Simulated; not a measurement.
The program is run on Cs (Im-3m, 1 atom in the cell), and the run fails. The aim is a self-consistent single point with DFT, PBE, plane waves, PAW files.

Cell that was meant: a = 5.4859 Å, b = 5.4859 Å, c = 5.4859 Å, α = 109.47°, β = 109.47°, γ = 109.47°.

Part of the input:

Input:
```yaml
  pseudopotentials: { paw: { folder: ./paw }, kind: paw }
scf:
  occupations: { method: cold, width: 0.272 }
  max_iter: 4
output:
  forces: true
  eigenvalues: true
```

The program printed (abridged):

```
SCF iter   1: F=—  HF=-5670.908308 eV  |F-HF|=—  |Δ(HF+E_count)|=         —  Δρ=5.95e-3  dr2=3.32e-2  ethr=3.10e-3  ⟨swp⟩=5.1  Hψ=1019  notcnv=0
all-band conjugate gradients solve this SCF's bands
preconditioner: auto → Kerker (q_TF=auto, 1.755 Å⁻¹)
SCF iter   2: F=—  HF=-5670.903226 eV  |F-HF|=—  |Δ(HF+E_count)|=   5.08e-3  S|Δr|=    0.00e0  Δρ=3.26e-3  dr2=1.41e-2  ethr=3.68e-4  ⟨swp⟩=5.2  Hψ=1270  notcnv=0
SCF iter   3: F=—  HF=-5670.900056 eV  |F-HF|=—  |Δ(HF+E_count)|=   3.17e-3  S|Δr|=    0.00e0  Δρ=6.25e-4  dr2=1.29e-3  ethr=1.57e-4  ⟨swp⟩=4.1  Hψ=1086  notcnv=0
SCF iter   4: F=—  HF=-5670.900292 eV  |F-HF|=—  |Δ(HF+E_count)|=   2.37e-4  S|Δr|=    0.00e0  Δρ=1.18e-4  dr2=2.87e-5  ethr=1.43e-5  ⟨swp⟩=3.1  Hψ=907  notcnv=0
Error: did not converge after 4 iterations: dr2 = 2.87e-5 (threshold 1.00e-7), under the density mixer `msr1`, which `scf.mixing.algorithm: auto` chose by the deck's other keys (type `scf.mixing.algorithm: msr1` to keep it); raise `scf.max_iter`, which need not help a stalled SCF, or adjust the mixing (`scf.mixing`) or, under a smearing, its width (`scf.occupations.width`, in either direction: another width is another result); this SCF holds its density and magnetisation to the symmetry operations that it keeps, and cannot end on a state that breaks one of them: if the state sought breaks one, re-run with `crystal.symmetry.detect: false`, without `crystal.symmetry.time_reversal: [...]
```

Q: Find the mistake and give the fix.

A: The fault is an iteration limit that is too low. The loop is cut before its threshold is met, so whatever is printed at the end is not self-consistent. To fix it, raise the limit, or leave it to the default. The run ended unconverged after 4 iterations.

An input that runs soundly differs in these lines (not the only fix; some lines may just follow from the change or write a value another way):
```diff
-  max_iter: 4
```

With that input, the run converged in 7 iterations: free energy E − TS (on the zero of these files) -5670.9003 eV; Fermi level (on the code's own zero) 1.85 eV; pressure -0.14 GPa (DFT, PBE, plane waves, PAW files).

On the sound input: the starting cell comes from a database of computed structures (which also holds hypothetical and non-ambient phases and stackings), without a prior relaxation at this level. Its lattice was rescaled by a random factor within 2.5 % of one. The program's pressure includes its estimate of the finite-basis (Pulay) stress.
